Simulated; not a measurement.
Take ZnInGaO4 (space group R3m, No. 160) as the base. This is an ordered model cell, with Ga and Zn on separate sites; in the real crystal they are mixed on the same sites.

```xyz
7
Lattice="1.6574 0.9569 8.5837 -1.6574 0.9569 8.5837 0.0000 -1.9138 8.5837" Properties=species:S:1:pos:R:3 pbc="T T T"
In     0.0000     0.0000    25.6752
Ga     0.0000     0.0000     5.4816
Zn     0.0000     0.0000    20.1196
O      0.0000     0.0000     3.5090
O      0.0000     0.0000    22.6309
O      0.0000     0.0000     7.4358
O      0.0000     0.0000    18.1522
```

Cartesian axes are those of the cell as printed.

Level of theory: PBEsol, PAW, cutoff 420 eV, scalar-relativistic without spin-orbit coupling.

Before the change:

```
Property     Value
--------  --------
Band gap   1.17 eV
Pressure  0.01 GPa
```

Now apply this change: uniaxial strain ε_yy = +1.69 %, all other strain components held at zero; the atoms relax in the strained cell.

Q: Estimate the effect on the band gap and pressure.

A: The band gap decreases by 0.07 eV to 1.10 eV; the pressure (mean of the normal stresses, compression positive) falls by 2.79 GPa, from 0.01 GPa to -2.78 GPa.

Stability against distortions was not tested.
